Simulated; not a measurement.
# Point defect Mn interstitial in silicon

The numbers are results of PBE, PAW (plane waves to 420 eV), not measurements. The supercell holds 64 host sites (2×2×2 repeats of the unit cell), with a 2×2×2 shifted k-point sampling for the final energies. Site at the start: void with 6Si nearest. Finite-size correction: monopole term and site-potential alignment. Dielectric constants: PBE linear response of the host. Host gap at this level: 0.61 eV. A cell of this size leaves errors of a few tenths of an eV. PBE underestimates the host's gap, which shifts levels and can delocalise carriers. Spin–orbit coupling is left out, and no Hubbard U is applied to the open shells. Each state is the lowest found from its start.

Formation energies E_f are given with the Fermi level at the valence-band maximum. Chemical conditions: host crystal and elements as references (Δμ(Mn) = 0.00 eV; Mn taken from its element, since no compound that bounds it was computed at this level; only phases computed here count, gases as isolated molecules at 0 K). Reference phases: Mn: fcc-type Mn, layered antiferromagnet.

The name describes the start; the neighbours show where the added atom ended.

| charge | moment (μB) | point group | largest move off a lattice site (Å) | neighbours of the added atom at the end (Å) | image correction with alignment (eV) | E_f, host crystal and elements as references (eV) | above the lowest spin state (eV) |
|---|---|---|---|---|---|---|---|
| +2† | 5.0 | – | 0.10 | Si 2.46, Si 2.46, Si 2.46, Si 2.46 | 0.89 | – | 0.00 |
| +2† | 5.0 | – | 0.10 | Si 2.46, Si 2.46, Si 2.46, Si 2.46 | 0.89 | – | 0.00 |
| +1 | 4.0 | C3v | 0.10 | Si 2.44, Si 2.44, Si 2.44, Si 2.45 | 0.32 | 1.35 | 0.00 |
| +1 | not spin-polarised | D3d | 0.09 | Si 2.33, Si 2.33, Si 2.33, Si 2.33, Si 2.33, Si 2.33 | 0.30 | 2.82 | 1.47 |
| 0 | 3.0 | C2v | 0.11 | Si 2.42, Si 2.42, Si 2.43, Si 2.44, Si 2.61 | 0.00 | 1.60 | 0.00 |
| 0 | 3.0 | C2v | 0.11 | Si 2.42, Si 2.42, Si 2.43, Si 2.44, Si 2.61 | 0.00 | 1.60 | 0.00 |
| −1† | 2.0 | – | 0.04 | Si 2.41, Si 2.41, Si 2.41, Si 2.41 | -0.07 | – | 0.00 |
| −1† | not spin-polarised | – | 0.05 | Si 2.41, Si 2.41, Si 2.42, Si 2.42 | -0.07 | – | 0.60 |

† Not settled in this cell, so no level is given: charge +2: level within 0.1 eV of a band edge or past it; charge −1: level within 0.1 eV of a band edge or past it.

Point groups are those of the whole cell at tolerances of 0.03 and 0.1 Å ("near" where only the looser one holds); none is given for unsettled states.

Starting moments that weren't kept: charge +2 began with 1 μB and ended with 5.0; charge 0 began with 1 μB and ended with 3.0.

No other site or start that was run ended lower by more than 0.1 eV.

Transition levels above the valence-band maximum: ε(+1/0) = 0.25 eV. On the lower envelope of the bound states, inside the gap: (+1/0) at 0.25 eV.
